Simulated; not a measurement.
A structure of BaTiO3/SrZrO3 cubic perovskite (001) superlattice Ba4Sr4Ti5Zr3O24 on SrZrO3, with like interfaces (BaTiO3 and SrZrO3 held in this type, which need not be the stable form; untilted and non-polar, as the cell's symmetry holds it, where a distortion can lie lower) off equilibrium:

```
CELL_PARAMETERS angstrom
      4.17207     0.00000     0.00000
      0.00000     4.17207     0.00000
      0.00000     0.00000    32.38158
ATOMIC_POSITIONS crystal
  Ba 0.00000 0.00000 0.06101
  O  0.50000 0.50000 0.06101
  Ti 0.50000 0.50000 0.12201
  O  0.50000 0.00000 0.12201
  O  0.00000 0.50000 0.12201
  Ba 0.00000 0.00000 0.18302
  O  0.50000 0.50000 0.18302
  Ti 0.50000 0.50000 0.24403
  O  0.50000 0.00000 0.24403
  O  0.00000 0.50000 0.24403
  Ba 0.00000 0.00000 0.30503
  O  0.50000 0.50000 0.30503
  Ti 0.50000 0.50000 0.36604
  O  0.50000 0.00000 0.36604
  O  0.00000 0.50000 0.36604
  Ba 0.00000 0.00000 0.42704
  O  0.50000 0.50000 0.42704
  Ti 0.50000 0.50000 0.48805
  O  0.50000 0.00000 0.48805
  O  0.00000 0.50000 0.48805
  Sr 0.00000 0.00000 0.55076
  O  0.50000 0.50000 0.55076
  Zr 0.50000 0.50000 0.61518
  O  0.50000 0.00000 0.61518
  O  0.00000 0.50000 0.61518
  Sr 0.00000 0.00000 0.67960
  O  0.50000 0.50000 0.67960
  Zr 0.50000 0.50000 0.74403
  O  0.50000 0.00000 0.74403
  O  0.00000 0.50000 0.74403
  Sr 0.00000 0.00000 0.80845
  O  0.50000 0.50000 0.80845
  Zr 0.50000 0.50000 0.87287
  O  0.50000 0.00000 0.87287
  O  0.00000 0.50000 0.87287
  Sr 0.00000 0.00000 0.93729
  O  0.50000 0.50000 0.93729
  Ti 0.50000 0.50000 0.00000
  O  0.50000 0.00000 0.00000
  O  0.00000 0.50000 0.00000
```

Method: PBE (plane waves to 420 eV, PAW). Spin–orbit coupling is left out; the runs are not spin-polarised. Its k-point mesh 6×6×1, Fermi–Dirac width 0.01 eV.

**Question.** What forces act on the atoms (eV/Å, in the order given), and what is the pressure?

**Answer.** 
```json
[
 {"atom": "Ba1", "Fx": "0.000", "Fy": "0.000", "Fz": "-0.092"},
 {"atom": "O2", "Fx": "0.000", "Fy": "0.000", "Fz": "-0.053"},
 {"atom": "Ti3", "Fx": "0.000", "Fy": "0.000", "Fz": "0.011"},
 {"atom": "O4", "Fx": "0.000", "Fy": "0.000", "Fz": "0.002"},
 {"atom": "O5", "Fx": "0.000", "Fy": "0.000", "Fz": "0.002"},
 {"atom": "Ba6", "Fx": "0.000", "Fy": "0.000", "Fz": "-0.001"},
 {"atom": "O7", "Fx": "0.000", "Fy": "0.000", "Fz": "-0.002"},
 {"atom": "Ti8", "Fx": "0.000", "Fy": "0.000", "Fz": "0.000"},
 {"atom": "O9", "Fx": "0.000", "Fy": "0.000", "Fz": "0.000"},
 {"atom": "O10", "Fx": "0.000", "Fy": "0.000", "Fz": "0.000"},
 {"atom": "Ba11", "Fx": "0.000", "Fy": "0.000", "Fz": "0.001"},
 {"atom": "O12", "Fx": "0.000", "Fy": "0.000", "Fz": "0.002"},
 {"atom": "Ti13", "Fx": "0.000", "Fy": "0.000", "Fz": "-0.011"},
 {"atom": "O14", "Fx": "0.000", "Fy": "0.000", "Fz": "-0.002"},
 {"atom": "O15", "Fx": "0.000", "Fy": "0.000", "Fz": "-0.002"},
 {"atom": "Ba16", "Fx": "0.000", "Fy": "0.000", "Fz": "0.092"},
 {"atom": "O17", "Fx": "0.000", "Fy": "0.000", "Fz": "0.053"},
 {"atom": "Ti18", "Fx": "0.000", "Fy": "0.000", "Fz": "0.625"},
 {"atom": "O19", "Fx": "0.000", "Fy": "0.000", "Fz": "0.319"},
 {"atom": "O20", "Fx": "0.000", "Fy": "0.000", "Fz": "0.319"},
 {"atom": "Sr21", "Fx": "0.000", "Fy": "0.000", "Fz": "-0.243"},
 {"atom": "O22", "Fx": "0.000", "Fy": "0.000", "Fz": "-1.394"},
 {"atom": "Zr23", "Fx": "0.000", "Fy": "0.000", "Fz": "-0.005"},
 {"atom": "O24", "Fx": "0.000", "Fy": "0.000", "Fz": "0.027"},
 {"atom": "O25", "Fx": "0.000", "Fy": "0.000", "Fz": "0.027"},
 {"atom": "Sr26", "Fx": "0.000", "Fy": "0.000", "Fz": "-0.017"},
 {"atom": "O27", "Fx": "0.000", "Fy": "0.000", "Fz": "-0.033"},
 {"atom": "Zr28", "Fx": "0.000", "Fy": "0.000", "Fz": "0.000"},
 {"atom": "O29", "Fx": "0.000", "Fy": "0.000", "Fz": "0.000"},
 {"atom": "O30", "Fx": "0.000", "Fy": "0.000", "Fz": "0.000"},
 {"atom": "Sr31", "Fx": "0.000", "Fy": "0.000", "Fz": "0.017"},
 {"atom": "O32", "Fx": "0.000", "Fy": "0.000", "Fz": "0.033"},
 {"atom": "Zr33", "Fx": "0.000", "Fy": "0.000", "Fz": "0.005"},
 {"atom": "O34", "Fx": "0.000", "Fy": "0.000", "Fz": "-0.027"},
 {"atom": "O35", "Fx": "0.000", "Fy": "0.000", "Fz": "-0.027"},
 {"atom": "Sr36", "Fx": "0.000", "Fy": "0.000", "Fz": "0.243"},
 {"atom": "O37", "Fx": "0.000", "Fy": "0.000", "Fz": "1.394"},
 {"atom": "Ti38", "Fx": "0.000", "Fy": "0.000", "Fz": "-0.625"},
 {"atom": "O39", "Fx": "0.000", "Fy": "0.000", "Fz": "-0.319"},
 {"atom": "O40", "Fx": "0.000", "Fy": "0.000", "Fz": "-0.319"}
]
```

Pressure: -6.02 GPa.
